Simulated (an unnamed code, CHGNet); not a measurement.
## White tin (β-Sn), elastic constant C11

Reference value: 75.3 GPa (measured, temperature not stated, no zero-point or thermal correction; as tabulated in Blaschke (2018), arXiv:1804.01586).

Problem. Put these levels in order of the elastic constant C11 that they give for white tin (β-Sn), smallest first: PBEsol (unnamed code), PBE (unnamed code), PBE-D3(BJ) (unnamed code).

Solution. PBE (56.6 GPa), PBE-D3(BJ) (64.5 GPa), PBEsol (68.3 GPa)

Unless a cell is named, each level is at its own relaxed cell (PBE 28.41, PBEsol 26.88, PBE-D3(BJ) 27.21 Å³/atom).

Differences against the reference: PBE -25 %, PBEsol -9.3 %, PBE-D3(BJ) -14.3 %.

The measured value isn't corrected to a static lattice, so vibrations enter the comparison. A static lattice is as a rule stiffer than a warm one, by over a tenth in soft solids.  PBE-D3(BJ): the dispersion coefficients are held fixed in the derivatives. Each level is taken at its own relaxed cell. The unnamed code's density-functional and Hartree–Fock values are scalar-relativistic unless marked +SOC, with PAW data made under PBE.

Differences are worked out from the printed values.
